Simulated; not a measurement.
**How far PBE and r2SCAN part for PbSe, biaxial strain −3.89 %, plane normal [111], relaxed out of plane**

Consider PbSe in the rock salt structure (space group Fm-3m, No. 225; a = 6.218 Å). Axes: x, y, z lie along the cube axes.

(Cell as relaxed with PBE.)

Levels (PAW, earlier PAW set): PBE (420 eV, no spin-orbit coupling); r2SCAN (500 eV, spin-orbit coupling left out).

Each level relaxes its own structure.

```tsv
base	PBE	r2SCAN
volume per atom	30.05 Å³	29.47 Å³
lattice parameter a	621.8 pm	617.8 pm
band gap	0.44 eV	0.67 eV
```

Perturbation: biaxial strain −3.89 %, plane normal [111], relaxed out of plane (Cartesian); in-plane vectors clamped, the third vector and the atoms free.

| quantity | PBE | r2SCAN |
|---|---|---|
| pressure (mean of the normal stresses, compression positive) | 2.0 GPa | … |
| energy relative to the base (free energy F) | +21 meV/atom | … |
| volume per atom | 28.85 Å³ | … |
| band gap | zero | … |

Q: What does r2SCAN give?

A: 
- pressure (mean of the normal stresses, compression positive), r2SCAN: 2.1 GPa
- energy relative to the base (free energy F), r2SCAN: +22 meV/atom
- volume per atom, r2SCAN: 28.31 Å³
- band gap, r2SCAN: zero

PBE's pressure lies 0.16 GPa below r2SCAN's; PBE's energy relative to the base lies 1.2 meV/atom below r2SCAN's; PBE's volume per atom lies 0.533 Å³ above r2SCAN's (1.9 %); the two agree on the band gap. Neither level is exact; r2SCAN is the comparison here, not a measurement.

The mesh was chosen for an insulator and is coarse for the gapless case. With Pb present, leaving out spin-orbit coupling can change the band edges. No phonon test of stability was made. The final runs are not spin-polarised. A zero or small gap of PbSe under biaxial strain −3.89 %, plane normal [111], relaxed out of plane can be the functional's error rather than a property of the material.
